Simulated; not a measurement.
Seebeck coefficient (μV/K, mean over directions) of p-type SrHfO₃ (Pm-3m) against carrier density, PBEsol, rigid bands run with an electronic-structure code. Computed gap 3.72 eV; densities at which minority carriers matter at this gap, or further valleys turn the trend, are left out. Conductivity mass 2.1 mₑ (harmonic mean over directions), N_v = 3.7e20 cm⁻³ at 300 K.

```csv
hole density,300 K,500 K
1e16 cm⁻³,1127,1192
1e17 cm⁻³,928,994
1e18 cm⁻³,730,795
3e18 cm⁻³,635,701
1e19 cm⁻³,…,…
3e19 cm⁻³,437,502
1e20 cm⁻³,335,399
3e20 cm⁻³,246,306
1e21 cm⁻³,…,208
```

Task: Some entries are withheld; supply them.

Result: 
- 1e19 cm⁻³, 300 K: 532
- 1e19 cm⁻³, 500 K: 597
- 1e21 cm⁻³, 300 K: 155

Rigid bands with a gap fixed in temperature, one relaxation time for all states, no polarons or phonon drag, and whether or not such doping can be reached. Spin-orbit coupling is left out; where it splits the top of the valence band, N_v and the p-type Seebeck coefficient come out somewhat high without it.

Formula and space group known from diffraction (Crystallography Open Database), not checked to be the room-temperature form: SrHfO3 (Pm-3m).
